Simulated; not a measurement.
```xyz
2
Lattice="3.5394 0.0000 0.0000 -1.7697 3.0652 0.0000 0.0000 0.0000 5.8800" Properties=species:S:1:pos:R:3 pbc="T T T"
Pb     0.0000     0.0000     0.0000
Pb     0.0000     4.0869     2.9400
```

Method: PBE (plane waves to 420 eV, PAW). No spin–orbit coupling; in lead it shifts the 6p bands strongly and may change small energy differences between stackings. Its k-point mesh 27×27×24, Fermi–Dirac width 0.1 eV.

Problem. Which polytype is this, and how does it compare with the cubic form?

Solution. Pb 2H (hh), stacking AC, hexagonality 100 %, space group P6_3/mmc (in a form that need not be the stable one); +15 meV/atom against 3C, layer spacing over a = 0.8306 (ideal 0.8165).
